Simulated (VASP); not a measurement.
KTaO3: energy against the displacement of an atom

KTaO3 (cubic perovskite, Pm-3m, 12.704 Å³/atom and stress up to 0.13 GPa in the relaxed cell, cube axes along x, y and z) under a displacement u of the O atom at (1.995, 1.995, 0.000) Å, one of 5 in the cell, and of all its periodic images, along (1, 1, 1). PBEsol in VASP (plane waves, PAW), 600 eV, 8×8×8 Γ-centred mesh, Gaussian smearing 0.05 eV; the cell and the other atoms are held.

Here q stands for square of the displacement and y for E less E0.

| square of the displacement (Å²) | E less E0 (meV/cell) |
|---|---|
| 0.0000 | 0.0 |
| 0.0004 | 1.4 |
| 0.0016 | 5.6 |
| 0.0049 | 17.3 |
| 0.0324 | ? |

Fit y against q with a straight line, and predict the withheld value at q = 0.0324.

Means: q 0.0017250, y 6.08. About the means, the sum of products is 0.052373 and the sum of squares of q is 1.4827e-5; the slope is their ratio. Least squares gives y = -0.02 + 3532·q. Residuals (row less fit): 0.02, 0.01, -0.03, 0.01; standard error 0.03 (degrees of freedom: 2). By symmetry the energy is the same for u and −u. Twice the slope is the force constant of this zone-centre displacement, 7.06 ± 0.01 eV/Å². At the withheld row, y = -0.02 + 3532 × 0.0324 = 114.42 meV/cell. The calculation gives 117.3 meV/cell, 2.88 meV/cell above the prediction (2.5 % of the range of y in the table). The row lies outside the fitted rows, so this is an extrapolation. The scatter of the fitted rows lies at the last printed digit.

A polynomial of degree 2 through the 6 other runs of the series gives 117.3 there, so most of the miss is curvature that the fit leaves out. The displacement itself makes the cell polar; the five-atom cell allows no octahedral tilts. Rows are the converged runs of the series near zero and its far end, less any whose ions stayed unrelaxed beside relaxed ones; series whose fitted rows scatter by over a few per cent of the range, as at a crossing or softening among them, aren't shown in this form. Most that stay on the fit to the last digits aren't either.
